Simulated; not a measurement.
**The (110) surface of ScAl3 in its 1x1 cell (cut with top plane 2 Al, bottom plane 2 Al), outermost plane spacing 1.45 Å in the ideal cut (one of several cuts of this face), with 2 Al a cell over the bulk's ratio**

Calculation: PBE (plane waves to 420 eV, PAW).

Slab: 18 atoms, Al14Sc4, 11.6 Å thick at the start; k 9x7x1, smearing 0.1 eV, dipole-corrected; all atoms relaxed; start symmetry kept, larger cells not searched; no spin, no spin-orbit, no U.

```json
{
 "work_function_of_the_top_face": "4.06 eV",
 "energy_released_by_relaxation": "0.26 eV",
 "cost": "roughly 4 core-minutes"
}
```
